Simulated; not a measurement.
Take BP in the zinc blende structure (space group F-43m, No. 216; a = 4.548 Å) as the base. Axes: x, y, z lie along the cube axes.

All numbers come from Kohn–Sham DFT with the PBE functional, run with PAW and 420 eV plane waves, no SOC.

Base values:

The pressure is -0.01 GPa and the valence-band top at Γ is 0.00, 0.00, 0.00 eV.

It is then changed as follows: the cell is compressed by 0.20 % along y with no lateral relaxation; the atoms relax in the strained cell.

Q: Estimate the effect on the pressure and valence-band top at Γ.

A: The pressure (mean of the normal stresses, compression positive) grows by 0.33 GPa to 0.32 GPa; the valence-band top at Γ (three highest levels, from the VBM) becomes 0.00, -0.02, -0.02 eV (base: 0.00, 0.00, 0.00 eV).

The levels and masses belong to the bands next to the band gap. Stability against distortions was not tested.
